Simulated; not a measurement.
Consider Sn in the diamond structure (space group Fd-3m, No. 227; a = 6.656 Å; relaxed with 0.1 eV smearing).

Structures relaxed with PBE (PAW; 420 eV plane waves; spin-orbit coupling left out).

Base:

Simulated powder pattern, Cu Kα, λ = 1.54184 Å (kinematic, ideal powder, no thermal factors, no anomalous dispersion; the 14 strongest lines at most, above 2 %, up to 2θ = 90°):

```
2θ (°)  I/Imax (%)    hkl
------  ----------  -----
23.14          100  (111)
38.25           81  (220)
45.18           50  (311)
55.20           14  (400)
60.64           20  (331)
69.14           27  (422)
74.00           15  (333)
81.87          8.5  (440)
86.50           15  (531)
```

The change: an isotropic linear strain of −2.50 %, atoms relaxed at fixed cell.

Question: Predict the new powder pattern.

Answer: 
Simulated powder pattern, Cu Kα, λ = 1.54184 Å (kinematic, ideal powder, no thermal factors, no anomalous dispersion; the 14 strongest lines at most, above 2 %, up to 2θ = 90°):

| 2θ (°) | I/Imax (%) | hkl |
|---|---|---|
| 23.75 | 100 | (111) |
| 39.27 | 80 | (220) |
| 46.41 | 49 | (311) |
| 56.74 | 13 | (400) |
| 62.37 | 20 | (331) |
| 71.18 | 27 | (422) |
| 76.23 | 15 | (333) |
| 84.44 | 8.4 | (440) |
| 89.30 | 15 | (531) |

The indices refer to the base's conventional cell; one index is shown for lines that coincide.

Whether these cells are dynamically stable was not tested.
